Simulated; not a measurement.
## Thickness series in TiCo

Base system: TiCo in the CsCl type structure (space group Pm-3m, No. 221; a = 2.941 Å; ferromagnetic). Axes: x, y, z lie along the cube axes.

Free-standing slabs (2 atom(s) a layer) normal to [110] with 15 Å of vacuum; in-plane cell held at bulk.

Level of theory: PBEsol (plane waves to 420 eV, PAW, no spin-orbit coupling).

Task: Only one of these ends up magnetic. Which?
A) 5 layers
B) 6 layers
C) 2 layers

Result: B, 6 layers. Computed: 2 layers: non-magnetic; 5 layers: non-magnetic; 6 layers: ferromagnetic

Other magnetic orders, which the real material may have, were not ruled out. Whether these cells are dynamically stable was not tested. Starting moments died away, wholly or in part, for 2 layers, 5 layers and 6 layers; another magnetic solution may exist.

The program is a first-principles code.
